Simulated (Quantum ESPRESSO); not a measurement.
A self-consistent single point of CaGaSiH (P3m1, 4 atoms in the cell) with Quantum ESPRESSO

Level of theory: PBEsol, PseudoDojo standard norm-conserving (PBESOL) pseudopotentials (plane waves; Quantum ESPRESSO 7.5).

Input:

```fortran
&control
    calculation = 'scf',
    prefix = 'CaGaSiH',
    outdir = './tmp/',
    pseudo_dir = './',
    tprnfor = .true.,
    tstress = .true.,
/
&system
    ibrav = 4,
    celldm(1) = 7.7310590619,
    celldm(3) = 1.164185594022,
    nat = 4,
    ntyp = 4,
    ecutwfc = 80,
    occupations = 'smearing',
    smearing = 'fd',
    degauss = 0.0073499,
/
&electrons
    conv_thr = 1.0d-10,
    mixing_beta = 0.7,
/
ATOMIC_SPECIES
H      1.0080  H.upf
Si    28.0850  Si.upf
Ga    69.7230  Ga.upf
Ca    40.0780  Ca.upf
ATOMIC_POSITIONS crystal
H     0.0000000000    0.0000000000    0.9250000000
Si    0.6666666667    0.3333333333    0.4337000000
Ga    0.0000000000    0.0000000000    0.5568000000
Ca    0.3333333333    0.6666666667    0.0000000000
K_POINTS automatic
5 5 4  0 0 0
```

Log, with long lists cut:

```
     G-vector sticks info
     --------------------
     sticks:   dense  smooth     PW     G-vecs:    dense   smooth      PW
     Sum        1309    1309    379                45015    45015    6849

     bravais-lattice index     =            4
     lattice parameter (alat)  =       7.7311  a.u.
     unit-cell volume          =     465.8755 (a.u.)^3
     number of atoms/cell      =            4
     number of atomic types    =            4
     number of electrons       =        28.00
     number of Kohn-Sham states=           18
     kinetic-energy cutoff     =      80.0000  Ry
     charge density cutoff     =     320.0000  Ry
     scf convergence threshold =      1.0E-10
     mixing beta               =       0.7000
     number of iterations used =            8  plain     mixing
     Exchange-correlation= PBESOL
                           (   1   4  10   8   0   0   0)

     crystal axes: (cart. coord. in units of alat)
               a(1) = (   1.000000   0.000000   0.000000 )
               a(2) = (  -0.500000   0.866025   0.000000 )
               a(3) = (   0.000000   0.000000   1.164186 )

     reciprocal axes: (cart. coord. in units 2 pi/alat)
               b(1) = (  1.000000  0.577350 -0.000000 )
               b(2) = (  0.000000  1.154701  0.000000 )
               b(3) = (  0.000000 -0.000000  0.858970 )

     ./H.upf
     Pseudo is Norm-conserving, Zval =  1.0
     Using radial grid of 1180 points,  3 beta functions with:

     ./Si.upf
     Pseudo is Norm-conserving + core correction, Zval =  4.0
     Using radial grid of 1510 points,  6 beta functions with:

     ./Ga.upf
     Pseudo is Norm-conserving + core correction, Zval = 13.0
     Using radial grid of 1902 points,  6 beta functions with:

     ./Ca.upf
     Pseudo is Norm-conserving + core correction, Zval = 10.0
     Using radial grid of 1746 points,  6 beta functions with:

     atomic species   valence    mass     pseudopotential
     H                 1.00     1.00800     H ( 1.00)
     Si                4.00    28.08500     Si( 1.00)
     Ga               13.00    69.72300     Ga( 1.00)
     Ca               10.00    40.07800     Ca( 1.00)

      6 Sym. Ops. (no inversion) found

   Cartesian axes

     site n.     atom                  positions (alat units)
         1        H      tau(   1) = (   0.0000000   0.0000000   1.0768717  )
         2        Si     tau(   2) = (   0.5000000   0.2886751   0.5049073  )
         3        Ga     tau(   3) = (   0.0000000   0.0000000   0.6482185  )
         4        Ca     tau(   4) = (  -0.0000000   0.5773503   0.0000000  )

     number of k points=    17  Fermi-Dirac smearing, width (Ry)=  0.0073
                       cart. coord. in units 2pi/alat
        k(    1) = (   0.0000000   0.0000000   0.0000000), wk =   0.0200000
        k(    2) = (   0.0000000   0.0000000   0.2147424), wk =   0.0400000
        k(    3) = (   0.0000000   0.0000000  -0.4294848), wk =   0.0200000
   [... 14 lines left out ...]

     Dense  grid:    45015 G-vectors     FFT dimensions: (  45,  45,  54)

     Initial potential from superposition of free atoms

     starting charge      27.9923, renormalised to      28.0000

     Self-consistent Calculation

     iteration #  1     ecut=    80.00 Ry     beta= 0.70
     Davidson diagonalization with overlap
     ethr =  1.00E-02,  avg # of iterations =  7.2

     Threshold (ethr) on eigenvalues was too large:
     Diagonalizing with lowered threshold

     Davidson diagonalization with overlap
     ethr =  4.15E-04,  avg # of iterations =  6.1

     total energy              =    -239.70094699 Ry
     estimated scf accuracy    <       0.09428543 Ry

     iteration #  2     ecut=    80.00 Ry     beta= 0.70
     Davidson diagonalization with overlap
     ethr =  3.37E-04,  avg # of iterations =  3.1

     total energy              =    -239.71799943 Ry
     estimated scf accuracy    <       0.00721170 Ry

     iteration #  3     ecut=    80.00 Ry     beta= 0.70
     Davidson diagonalization with overlap
     c_bands:  1 eigenvalues not converged
     ethr =  2.58E-05,  avg # of iterations = 10.3

     total energy              =    -239.72002709 Ry
     estimated scf accuracy    <       0.00081131 Ry

   [... 5 blocks of this kind left out ...]

     iteration #  9     ecut=    80.00 Ry     beta= 0.70
     Davidson diagonalization with overlap
     ethr =  1.71E-11,  avg # of iterations =  3.9

     total energy              =    -239.72029511 Ry
     estimated scf accuracy    <          4.5E-10 Ry

     iteration # 10     ecut=    80.00 Ry     beta= 0.70
     Davidson diagonalization with overlap
     ethr =  1.61E-12,  avg # of iterations =  3.6

     End of self-consistent calculation

          k = 0.0000 0.0000 0.0000 (  5545 PWs)   bands (ev):

   -32.8793 -14.0331 -13.9185 -13.9185  -6.8346  -6.7894  -6.7894  -6.7292
    -6.7292  -2.4064   3.5618   5.9889   7.4525   7.4525   9.3014  11.1371
    11.1371  11.7173

          k = 0.0000 0.0000 0.2147 (  5564 PWs)   bands (ev):

   -32.8791 -14.0423 -13.9180 -13.9180  -6.8296  -6.7898  -6.7898  -6.7295
    -6.7295  -2.1473   2.3390   7.2450   7.6844   7.6844   9.6422  10.1692
    10.1692  11.2075

   [... 15 blocks of this kind left out ...]

     the Fermi energy is     8.3461 ev

!    total energy              =    -239.72029511 Ry
     estimated scf accuracy    <          1.7E-11 Ry
     smearing contrib. (-TS)   =      -0.00047598 Ry
     internal energy E=F+TS    =    -239.71981913 Ry

     The total energy is F=E-TS. E is the sum of the following terms:
     one-electron contribution =    -106.03938346 Ry
     hartree contribution      =      68.82429255 Ry
     xc contribution           =     -59.74981908 Ry
     ewald contribution        =    -142.75490914 Ry

     convergence has been achieved in  10 iterations

     Forces acting on atoms (cartesian axes, Ry/au):

     atom    1 type  1   force =     0.00000000    0.00000000    0.00085256
     atom    2 type  2   force =     0.00000000    0.00000000    0.00125465
     atom    3 type  3   force =     0.00000000    0.00000000   -0.00161151
     atom    4 type  4   force =     0.00000000    0.00000000   -0.00049569

     Total force =     0.002268     Total SCF correction =     0.000027

          total   stress  (Ry/bohr**3)                   (kbar)     P=      -23.56
  -0.00015075   0.00000000   0.00000000          -22.18        0.00        0.00
   0.00000000  -0.00015075   0.00000000            0.00      -22.18        0.00
   0.00000000   0.00000000  -0.00017889            0.00        0.00      -26.32

   JOB DONE.
```

The run converged in 10 iterations.

The starting cell comes from a database of published, mostly measured structures (it also holds non-ambient and calculated ones), without a prior relaxation at this level.

Cost on one core of a shared machine: roughly 40 s.
